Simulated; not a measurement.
NaMoO2 (R-3m, No. 166; start mp-578610) was calculated with PBEsol (plane waves, PAW).

Settings: plane-wave cutoff 500 eV, 14×14×14 k mesh, Fermi–Dirac smearing 0.05 eV, spin-polarised with ferromagnetic order, scalar-relativistic PAW data made under PBE.

Cell (relaxed at this level):

```cif
data_Mo3Na3O6
_chemical_formula_sum 'Na3 Mo3 O6'
_space_group_name_H-M_alt 'R-3m :H'
_space_group_IT_number 166
_space_group_name_Hall '-R 3 2"'
_cell_length_a 3.21090
_cell_length_b 3.21090
_cell_length_c 15.70986
_cell_angle_alpha 90.000
_cell_angle_beta 90.000
_cell_angle_gamma 120.000
loop_
_atom_site_label
_atom_site_type_symbol
_atom_site_symmetry_multiplicity
_atom_site_Wyckoff_symbol
_atom_site_fract_x
_atom_site_fract_y
_atom_site_fract_z
_atom_site_occupancy
Na1 Na 3 b 0.00000 0.00000 0.50000 1
Mo1 Mo 3 a 0.00000 0.00000 0.00000 1
O1 O 6 c 0.00000 0.00000 0.26612 1
```
(The calculation used a cell of 4 atoms; values per cell refer to that cell.)

Question: What does this level give for the magnetic moment (largest site, within a sphere)?

Answer: 
* **magnetic moment (largest site, within a sphere)**: 1.61 μB

Note: the magnetic order was assumed, not searched for or taken from measurement; the relaxation could not lower the start's symmetry, so the cell can be a saddle point above a distorted one.

Moments are spin moments.

Static lattice: no zero-point or thermal effects.

Computing time: roughly 3 core-minutes.

A start named mp-… is a Materials Project structure, which can be a computed phase never made.

The program is a code for electronic structure.
